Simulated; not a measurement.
PtS (space group P4_2/mmc, No. 131)

```
PtS
1.0
    3.53134     0.00000     0.00000
    0.00000     3.53134     0.00000
    0.00000     0.00000     6.11217
Pt S
2 2
Cartesian
  1.76567   0.00000   3.05608
  0.00000   1.76567   0.00000
  0.00000   0.00000   4.58413
  0.00000   0.00000   1.52804
```

All numbers come from PBE, PAW, 420 eV (no spin-orbit coupling). k-mesh 9×9×6 (Γ-centred); smearing 0.05 eV (Fermi–Dirac).

- Volume per atom = 19.06 Å³
- Density = 9.90 g/cm³
- Band gap = 0.42 eV, direct at M
- Electron mass = 0.82 mₑ along c, 1.2 mₑ across
- Total energy = -6712.975 eV/atom (σ→0; compares only within this code and set-up)

Spin-orbit coupling, missing from the scalar runs, can matter with Pt. Masses are band curvatures over ±0.01 Å⁻¹ around the edge. Whether these cells are dynamically stable was not tested.
